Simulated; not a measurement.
```
Gd
1.0
    3.44122     0.00000     0.00000
   -1.72061     2.98018     0.00000
    0.00000     0.00000     5.52192
Gd
2
Direct
  0.33333   0.66667   0.75000
  0.66667   0.33333   0.25000
```

Spin-polarised, with starting moments of sign Gd+ Gd+.

Method: Kohn–Sham DFT with the PBEsol functional, run with PAW and 420 eV plane waves, spin-orbit coupling left out. k-mesh 15×15×8 (Γ-centred); smearing 0.05 eV (Fermi–Dirac).

Task: Predict the largest site moment and band gap.

Result: 
```json
{
  "largest_site_moment": "7.3 μB",
  "band_gap": "zero"
}
```

The magnetic state is the one reached from the starting moments; lower states were not searched for. The f-shell occupation is the one the SCF found; it was not checked against other f-shell states. No symmetry-breaking start was tried, so stability is untested.
